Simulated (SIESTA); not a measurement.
**Input and output of a self-consistent single point for CrFe3 (Pm-3m, 4 atoms in the cell) (SIESTA)**

Computed with LDA PW92, numerical atomic orbitals DZP, PseudoDojo LDA standard norm-conserving potentials (rewritten from UPF to PSML) run with SIESTA.

This input was run:

```
# files in the folder: Cr.psml Fe.psml (PseudoDojo LDA standard)
SystemName  CrFe3
SystemLabel siesta

NumberOfAtoms                4
NumberOfSpecies              2
%block ChemicalSpeciesLabel
  1 24 Cr
  2 26 Fe
%endblock ChemicalSpeciesLabel
LatticeConstant              1.0 Ang
%block LatticeVectors
     3.478850000    0.000000000    0.000000000
     0.000000000    3.478850000    0.000000000
     0.000000000    0.000000000    3.478850000
%endblock LatticeVectors
AtomicCoordinatesFormat      Bohr
%block AtomicCoordinatesAndAtomicSpecies
     0.000000000    0.000000000    0.000000000  1
     0.000000000    3.287036864    3.287036864  2
     3.287036864    0.000000000    3.287036864  2
     3.287036864    3.287036864    0.000000000  2
%endblock AtomicCoordinatesAndAtomicSpecies

XC.functional                LDA
XC.authors                   PW92
PAO.BasisSize                DZP
PAO.EnergyShift              0.01 Ry
MeshCutoff                   350 Ry
%block kgrid.MonkhorstPack
    9   0   0  0.0
    0   9   0  0.0
    0   0   9  0.0
%endblock kgrid.MonkhorstPack
OccupationFunction           FD
ElectronicTemperature        1160.45 K
Spin                         polarized
%block DM.InitSpin
  1 +3.00
  2 +4.00
  3 +4.00
  4 +4.00
%endblock DM.InitSpin

MaxSCFIterations             150
SCF.Mixer.Method             Pulay
SCF.Mixer.Weight             0.1
SCF.Mixer.History            6
SCF.DM.Tolerance             1.0E-05
Diag.ParallelOverK           true
WriteForces                  true
Charge.Mulliken              end
```

Log, with long lists cut:

```
reinit: Reading from file input.fdf

reinit: System Name: CrFe3
reinit: System Label: siesta

NOTE on units for spin output:
{S} is the spin magnetic moment, in units of the Bohr magneton,
assuming a g-factor for the electron spin of exactly 2.
The spin magnetic moment is then numerically equal to the charge inbalance,
in units of electrons, between the spin-up and -down channels.

coor:   Atomic-coordinates input format  =     Cartesian coordinates
coor:                                            (in Bohr units)

siesta: Atomic coordinates (Bohr) and species
siesta:      0.00000   0.00000   0.00000  1        1
siesta:      0.00000   3.28704   3.28704  2        2
siesta:      3.28704   0.00000   3.28704  2        3
siesta:      3.28704   3.28704   0.00000  2        4

siesta: System type = bulk

initatomlists: Number of atoms, orbitals, and projectors:      4    76    72

siesta: ******************** Simulation parameters ****************************
redata: Spin configuration                          = collinear
redata: Time-Reversal Symmetry                      = T
redata: Number of Atomic Species                    =        2
redata: Mesh Cutoff                                 =   350.0000 Ry
redata: Net charge of the system                    =     0.0000 |e|
redata: Min. number of SCF Iter                     =        0
redata: Max. number of SCF Iter                     =      150
redata: SCF convergence failure will abort job
redata: SCF mix quantity                            = Hamiltonian
redata: Mix DM or H after convergence               =   F
redata: Recompute H after scf cycle                 =   F
redata: Mix DM in first SCF step                    =   T
redata: No kicks to SCF
redata: DM Mixing Weight for Kicks                  =     0.5000
redata: Require Harris convergence for SCF          =   F
redata: Harris energy tolerance for SCF             =     0.000100 eV
   [... lines left out ...]
diag: Used triangular part                          = Lower
diag: Absolute tolerance                            =  0.100E-15
diag: Orthogonalization factor                      =  0.100E-05
diag: Memory factor                                 =  1.0000

superc: Internal auxiliary supercell:     5 x     5 x     5  =     125
superc: Number of atoms, orbitals, and projectors:    500   9500   9000

                        Single-point calculation

superc: Internal auxiliary supercell:     5 x     5 x     5  =     125
superc: Number of atoms, orbitals, and projectors:    500   9500   9000

outcell: Unit cell vectors (Ang):
        3.478850    0.000000    0.000000
        0.000000    3.478850    0.000000
        0.000000    0.000000    3.478850

outcell: Cell vector modules (Ang)   :    3.478850    3.478850    3.478850
outcell: Cell angles (23,13,12) (deg):     90.0000     90.0000     90.0000
outcell: Cell volume (Ang**3)        :     42.1024
new_DM -- step:     1
Initializing Density Matrix...

Attempting to read DM from file... Failed...
DM filled with atomic data (user-defined):

InitMesh: MESH = 40 x 40 x 40 = 64000
InitMesh: Mesh cutoff (required, used) =   350.000   365.385 Ry

stepf: Fermi-Dirac step function
        iscf     Eharris(eV)        E_KS(eV)     FreeEng(eV)     dDmax    Ef(eV) dHmax(eV)
   scf:    1   -12495.469736   -12602.931149   -12603.100601  0.836805 -1.685291 38.132244
     spin moment: {S} , |S| = {        0.0        0.0    5.59513 }     5.59513
   scf:    2   -12625.667839   -12630.198731   -12630.393640  0.442907 -2.440282 11.392302
     spin moment: {S} , |S| = {        0.0        0.0    7.65537 }     7.65537
   scf:    3   -12636.628983   -12634.235397   -12634.447161  0.187843 -2.862729  9.280791
     spin moment: {S} , |S| = {        0.0        0.0    7.29541 }     7.29541
   scf:    4   -12635.423414   -12637.745336   -12637.992282  0.289341 -4.620682  6.633544
     spin moment: {S} , |S| = {        0.0        0.0    7.59760 }     7.59760
   scf:    5   -12639.681193   -12638.879373   -12639.129387  0.023087 -4.557231  3.441049
     spin moment: {S} , |S| = {        0.0        0.0    7.30548 }     7.30548
   scf:    6   -12416.775664   -12560.447891   -12560.649039  0.190287 -4.904894 46.595100
   [... lines left out ...]
   scf:   39   -12640.770015   -12640.770009   -12640.916196  0.000024 -4.736290  0.000715
     spin moment: {S} , |S| = {        0.0        0.0    1.80561 }     1.80561
   scf:   40   -12640.770016   -12640.770012   -12640.916196  0.000051 -4.736244  0.000509
     spin moment: {S} , |S| = {        0.0        0.0    1.80597 }     1.80597
   scf:   41   -12640.770021   -12640.770016   -12640.916196  0.000022 -4.736209  0.000397
     spin moment: {S} , |S| = {        0.0        0.0    1.80624 }     1.80624
   scf:   42   -12640.770044   -12640.770030   -12640.916196  0.000070 -4.736126  0.000249
     spin moment: {S} , |S| = {        0.0        0.0    1.80691 }     1.80691
   scf:   43   -12640.770026   -12640.770028   -12640.916196  0.000010 -4.736131  0.000131
     spin moment: {S} , |S| = {        0.0        0.0    1.80682 }     1.80682
   scf:   44   -12640.770032   -12640.770030   -12640.916196  0.000008 -4.736122  0.000125
     spin moment: {S} , |S| = {        0.0        0.0    1.80691 }     1.80691
SCF Convergence by DM+H criterion
max |DM_out - DM_in|         :     0.0000082850
max |H_out - H_in|      (eV) :     0.0001246413
SCF cycle converged after 44 iterations

Using DM_out to compute the final energy and forces

siesta: E_KS(eV) =           -12640.7700

siesta: E_KS - E_eggbox =    -12640.7700

siesta: Atomic forces (eV/Ang):
     1    0.000000    0.000000    0.000000
     2    0.000000    0.000000    0.000000
     3    0.000000    0.000000    0.000000
     4    0.000000    0.000000    0.000000
   Tot    0.000000    0.000000    0.000000
   Max    0.000000
   Res    0.000000    sqrt( Sum f_i^2 / 3N )
   Max    0.000000    constrained

Stress tensor Voigt[x,y,z,yz,xz,xy] (kbar):      207.61      207.61      207.61        0.00        0.00       -0.00
(Free)E + p*V (eV/cell)   -12646.3718
Target enthalpy (eV/cell)   -12640.9162

siesta: Program's energy decomposition (eV):
siesta: Ebs     =     -2232.531385
siesta: Eions   =     17967.157458
siesta: Ena     =      2009.328162
siesta: Ekin    =      5721.867434
siesta: Enl     =      -767.718337
siesta: Eso     =         0.000000
siesta: Edftu   =         0.000000
siesta: DEna    =       146.923109
siesta: DUscf   =         4.765664
siesta: DUext   =         0.000000
siesta: Ex      =     -1647.280557
siesta: Ec      =      -141.498045
siesta: Exc     =     -1788.778602
siesta: Eharris =    -12640.770032
siesta: Etot    =    -12640.770030
siesta: FreeEng =    -12640.916196

siesta: Stress tensor (static) (eV/Ang**3):
siesta:     0.129579   -0.000000    0.000000
siesta:    -0.000000    0.129579    0.000000
siesta:     0.000000    0.000000    0.129579

siesta: Cell volume =         42.102425 Ang**3

siesta: Pressure (static):
siesta:                Solid            Molecule  Units
siesta:          -0.00141129         -0.00141129  Ry/Bohr**3
siesta:          -0.12957871         -0.12957872  eV/Ang**3
siesta:        -207.60798776       -207.60799216  kBar

mulliken: Atomic and Orbital Populations:

mulliken: Spin UP

Species: Cr
Atom  Qatom  Qorb
               3s      4s      4s      3py     3pz     3px     4py     4pz
   [... lines left out ...]
mulliken: Spin DOWN

Species: Cr
   [... lines left out ...]
               3dz2    3dxz    3dx2-y2
   1  8.063   0.978   0.404  -0.039   0.981   0.981   0.981   0.223   0.223
              0.223   0.731   0.731   0.610   0.731   0.610  -0.069  -0.069

             -0.048  -0.069  -0.048

Species: Fe
Atom  Qatom  Qorb
               3s      4s      4s      3py     3pz     3px     4py     4pz
               4px     3dxy    3dyz    3dz2    3dxz    3dx2-y2 3dxy    3dyz
               3dz2    3dxz    3dx2-y2
   2  7.344   0.910   0.168  -0.004   0.999   0.999   1.000   0.171   0.171
              0.192   0.674   0.624   0.544   0.674   0.525  -0.074  -0.037

             -0.061  -0.074  -0.055
   3  7.344   0.910   0.168  -0.004   1.000   0.999   0.999   0.192   0.171
              0.171   0.674   0.674   0.544   0.624   0.525  -0.074  -0.074

             -0.061  -0.037  -0.055
   4  7.344   0.910   0.168  -0.004   0.999   1.000   0.999   0.171   0.192
              0.171   0.624   0.674   0.516   0.674   0.553  -0.037  -0.074

             -0.051  -0.074  -0.065

mulliken: Qtot =       30.097

Mulliken Atomic Populations:
Atom #   charge [q] valence [e]      Sz [e]  Species
     1    -0.894222   14.894222   -1.232280  Cr
     2     0.298075   15.701925    1.013064  Fe
     3     0.298073   15.701927    1.013064  Fe
     4     0.298074   15.701926    1.013064  Fe
 Total    -0.000000                1.806912
```

The run converged in 44 iterations.

The starting cell comes from a database of computed structures (which also holds hypothetical and non-ambient phases and stackings), without a prior relaxation at this level. Its lattice was rescaled by a random factor within 2.5 % of one. The magnetic order is the one reached from the typed start; others were not searched systematically. Values carry the incompleteness of an atom-centred basis. With a pressure of about -21 GPa the cell is away from its equilibrium volume at this level.

Cost on one core of a shared machine: roughly 6 min.
